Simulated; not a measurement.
AlSb (F-43m), the program with PBE with spin-orbit coupling, rigid bands. Condition of this run: functional PBE, cell relaxed with it. Band gap 1.03 eV, N_c = 2.99e19 cm⁻³ and N_v = 1.33e19 cm⁻³ at 300 K, conductivity masses of 0.236 mₑ (electrons) and 0.408 mₑ (holes). Take k_BT = 0.02585 eV.

### Question
Find the intrinsic carrier density and the intrinsic Fermi level.

### Answer
n_i = √(N_c N_v) exp(−E_g/2k_BT) = 1.99e19 × exp(−19.92) = 4.4e10 cm⁻³. The level lies (k_BT/2) ln(N_v/N_c) = -10 meV from mid-gap (positive towards the conduction band). Each 0.1 eV added to the gap lowers n_i by a factor of 6.9.

### Question
What built-in voltage has an abrupt junction with N_A = 1e16 and N_D = 1e18 cm⁻³, all dopants ionised?

### Answer
V_bi = E_g/e − (k_BT/e) ln(N_c N_v/(N_A N_D)) = 1.03 − 0.02585 × 10.59 = 0.76 V, for the computed gap.

### Question
What thermal injection velocity √(2k_BT/πm) limits a ballistic channel?

### Answer
1.11e7 cm/s for electrons and 8.42e6 cm/s for holes, a ratio of √(m_h/m_e) = 1.31, for dilute carriers.

Rigid bands with the computed gap; masses take one relaxation time for all states.
